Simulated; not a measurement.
Response to strain in ZnCu2SnS4

Base system: ZnCu$_{2}$SnS$_{4}$ (space group I-4, No. 82).

```
ZnCu2SnS4
1.0
   -2.68686     2.68686     5.37741
    2.68686    -2.68686     5.37741
    2.68686     2.68686    -5.37741
Cu Zn Sn S
2 1 1 4
Direct
  0.00000   0.00000   0.00000
  0.75000   0.25000   0.50000
  0.25000   0.75000   0.50000
  0.50000   0.50000   0.00000
  0.37036   0.89854   0.00905
  0.10146   0.11050   0.47182
  0.88950   0.36131   0.99095
  0.63869   0.62964   0.52818
```

Cartesian axes are those of the cell as printed.

Strains are applied to the cell and any free atomic positions relax.

Level of theory: DFT with PBEsol, PAW potentials and a 420 eV plane-wave cutoff, without spin-orbit coupling.

Notes on the quantities. band gap: uncertain: the Fermi level lies in a band; the base alone; pressure: mean of the normal stresses, compression positive; energy relative to the base: free energy F.

```
variant                         band gap   pressure  energy relative to the base
------------------------------  --------  ---------  ---------------------------
base                             0.11 eV  -0.1 kbar                   0 meV/atom
uniaxial strain ε_xx = −2.25 %   0.18 eV  19.0 kbar                +3.3 meV/atom
uniaxial strain ε_xx = −1.50 %   0.16 eV  12.4 kbar                +1.4 meV/atom
uniaxial strain ε_xx = −0.75 %   0.13 eV   6.0 kbar                +0.4 meV/atom
```

Whether these cells are dynamically stable was not tested. All final runs are without spin polarisation. The zero or small gap of ZnCu2SnS4 can change with the level of theory.
